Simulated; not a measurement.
Base system: P (space group I4_132, No. 214; a = 6.116 Å; a hypothetical phase, not in the database extracts checked; relaxed with 0.1 eV smearing). Axes: x, y, z lie along the cube axes.

(Cell as relaxed with PBE.)

Levels (PAW): PBE (420 eV, no spin-orbit coupling); PBEsol (420 eV, without spin-orbit coupling).

Each level relaxes its own structure.

| base | PBE | PBEsol |
|---|---|---|
| volume per atom | 28.59 Å³ | 27.56 Å³ |
| lattice parameter a | 6.116 Å | 6.041 Å |
| band gap | zero | zero |

It is then changed as follows: uniaxial strain ε_xx = −3.10 %, all other strain components held at zero; the atoms relax in the strained cell. Strained and unstrained cells both have 0.1 eV Fermi-Dirac smearing. Its electronic entropy is part of F and makes up nearly all of the small energy change, so the values hold for this smearing only.

```tsv
quantity	PBE	PBEsol
energy relative to the base (free energy F)	+3.3 meV/atom	[?]
pressure (mean of the normal stresses, compression positive)	1.1 GPa	[?]
```

Q: Predict the PBEsol column.

A: 
- energy relative to the base (free energy F), PBEsol: +3.6 meV/atom
- pressure (mean of the normal stresses, compression positive), PBEsol: 1.4 GPa

PBE's energy relative to the base lies 0.4 meV/atom below PBEsol's; PBE's pressure lies 0.25 GPa below PBEsol's. Neither level is exact; PBEsol is the comparison here, not a measurement.

Stability against distortions was not tested.
